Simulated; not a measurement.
Structure of liquid or glassy (it is in mid-quench) Ti₂₀O₃₇N₂ (periodic cell): The frame is taken from the quench, at a set temperature of 2247 K (mean kinetic temperature of the ramp that ends there 2524 K), run with the CHGNet potential and a short-range wall. O and N atoms were pushed apart under 1.9 Å during the dynamics, to hinder bonds among them. The volume is set by the preparation, not predicted. It is a model cell: composition and starting density were chosen by hand, and all elements were melted together. Levels lie close to the Fermi energy in this frame, and no moments were tried. The stretch lasted under a few ps.

```
CELL_PARAMETERS angstrom
      8.99405     0.00000     0.00000
      0.00000     8.99405     0.00000
      0.00000     0.00000     8.99405
ATOMIC_POSITIONS crystal
  Ti 0.53545 0.05251 0.82424
  Ti 0.34360 0.61286 0.70999
  Ti 0.42583 0.91956 0.55313
  Ti 0.11438 0.31653 0.08982
  Ti 0.02113 0.62448 0.22488
  Ti 0.99172 0.66946 0.73880
  Ti 0.48550 0.35108 0.56572
  Ti 0.62190 0.63403 0.95866
  Ti 0.20345 0.11546 0.31653
  Ti 0.86621 0.88638 0.07266
  Ti 0.23919 0.98282 0.93959
  Ti 0.83135 0.41313 0.64060
  Ti 0.39351 0.61867 0.32652
  Ti 0.92895 0.10371 0.85355
  Ti 0.80010 0.38071 0.24169
  Ti 0.75487 0.77209 0.39579
  Ti 0.48520 0.31701 0.02112
  Ti 0.28440 0.66483 0.04628
  Ti 0.60179 0.12133 0.30296
  Ti 0.91232 0.06788 0.50726
  O  0.09617 0.29634 0.28710
  O  0.09488 0.21133 0.89576
  O  0.67033 0.94166 0.49328
  O  0.30399 0.30247 0.12219
  O  0.46847 0.61563 0.12978
  O  0.64459 0.45419 0.60824
  O  0.40308 0.02924 0.32379
  O  0.86852 0.21199 0.66835
  O  0.32776 0.99619 0.75310
  O  0.82809 0.57766 0.78209
  O  0.19650 0.65048 0.84077
  O  0.07026 0.75031 0.05771
  O  0.45420 0.54697 0.89009
  O  0.96923 0.80798 0.28334
  O  0.77113 0.03462 0.94979
  O  0.49695 0.15565 0.52678
  O  0.04067 0.51002 0.64615
  O  0.01949 0.91575 0.85897
  O  0.64509 0.45764 0.04782
  O  0.09822 0.14095 0.50495
  O  0.59890 0.36070 0.36932
  O  0.48231 0.74129 0.67311
  O  0.65071 0.21578 0.11260
  O  0.44498 0.08851 0.99140
  O  0.29260 0.85904 0.06308
  O  0.89446 0.52069 0.34689
  O  0.79376 0.68932 0.08730
  O  0.73220 0.91706 0.23014
  O  0.33823 0.50869 0.49170
  O  0.56730 0.83225 0.92222
  O  0.20468 0.52791 0.19077
  O  0.82066 0.16836 0.32307
  O  0.54771 0.27587 0.80239
  O  0.56800 0.66252 0.41083
  O  0.93826 0.89330 0.58153
  O  0.91569 0.44318 0.07465
  O  0.08152 0.07071 0.14144
  N  0.19445 0.67917 0.37596
  N  0.28342 0.79974 0.43275
```

Calculation: PBE, scalar-relativistic without spin-orbit coupling (plane waves to 420 eV, PAW). Sampling: the zone centre alone; Fermi-Dirac width 0.1 eV; no spin polarisation. One k-point is coarse where levels lie close to the Fermi energy, as here: forces can move by some tenths of an eV/Å on a denser mesh.

Question: What static pressure (without the ions' kinetic part) does the frame have on this sampling and cutoff?

Answer: 0.68 GPa

Question: Predict the force on each atom.

Answer: 
| atom | Fx | Fy | Fz |
|---|---|---|---|
| Ti1 | 0.18 | -0.78 | 1.24 |
| Ti2 | 1.94 | -1.32 | -2.13 |
| Ti3 | -0.22 | -0.55 | -1.68 |
| Ti4 | -3.11 | 0.12 | 0.35 |
| Ti5 | 0.64 | 1.85 | -1.74 |
| Ti6 | 1.63 | 2.50 | 0.66 |
| Ti7 | -0.16 | -0.55 | -1.74 |
| Ti8 | 1.78 | 3.66 | 0.51 |
| Ti9 | -1.83 | 0.07 | -0.37 |
| Ti10 | 0.87 | -3.70 | 2.39 |
| Ti11 | -2.32 | 3.83 | -1.45 |
| Ti12 | 1.70 | 1.25 | 0.57 |
| Ti13 | -0.46 | 0.08 | 0.79 |
| Ti14 | 1.62 | -0.52 | -2.19 |
| Ti15 | -1.69 | -1.86 | -2.11 |
| Ti16 | -1.62 | 2.22 | -1.31 |
| Ti17 | 2.95 | -0.07 | -1.94 |
| Ti18 | -1.58 | -2.08 | -2.49 |
| Ti19 | 0.90 | 0.22 | 0.17 |
| Ti20 | -0.30 | 1.25 | -1.25 |
| O21 | -0.06 | -0.25 | 0.50 |
| O22 | 0.26 | 0.20 | 0.65 |
| O23 | -0.44 | -0.54 | -0.08 |
| O24 | 3.87 | -0.98 | -0.82 |
| O25 | -0.96 | 1.60 | 1.65 |
| O26 | 1.47 | 1.49 | 0.79 |
| O27 | -0.38 | 0.91 | -0.90 |
| O28 | -0.59 | -1.13 | 0.65 |
| O29 | 1.43 | -0.67 | -1.65 |
| O30 | -2.21 | 0.02 | 1.07 |
| O31 | -1.08 | 0.66 | -0.01 |
| O32 | -1.07 | -2.06 | 0.17 |
| O33 | -3.81 | -1.65 | -2.69 |
| O34 | -2.29 | 1.48 | 1.98 |
| O35 | -0.35 | 0.51 | -0.13 |
| O36 | -0.38 | -0.86 | 1.18 |
| O37 | -0.05 | -0.45 | -1.51 |
| O38 | 0.08 | 1.46 | 0.05 |
| O39 | 0.89 | -2.38 | 1.35 |
| O40 | 1.04 | -1.54 | -1.26 |
| O41 | -0.28 | -1.40 | -1.29 |
| O42 | -0.56 | 1.39 | -0.70 |
| O43 | -1.62 | -0.61 | 2.31 |
| O44 | -1.83 | 0.76 | 0.63 |
| O45 | 2.81 | 0.06 | 2.23 |
| O46 | -2.30 | -0.04 | 3.14 |
| O47 | -0.07 | 1.56 | -0.88 |
| O48 | -1.24 | 0.46 | 0.60 |
| O49 | 1.16 | -3.34 | 4.01 |
| O50 | 0.96 | 0.27 | -0.77 |
| O51 | 0.18 | -0.24 | -2.65 |
| O52 | 0.14 | 0.97 | 1.61 |
| O53 | -1.04 | -1.52 | 0.65 |
| O54 | 4.43 | 1.99 | -0.32 |
| O55 | -0.28 | -2.74 | 0.70 |
| O56 | 2.17 | -1.96 | 1.38 |
| O57 | 1.57 | -0.13 | 0.05 |
| N58 | 2.29 | 5.67 | 1.89 |
| N59 | -2.77 | -2.63 | 0.11 |
(forces in eV/Å)
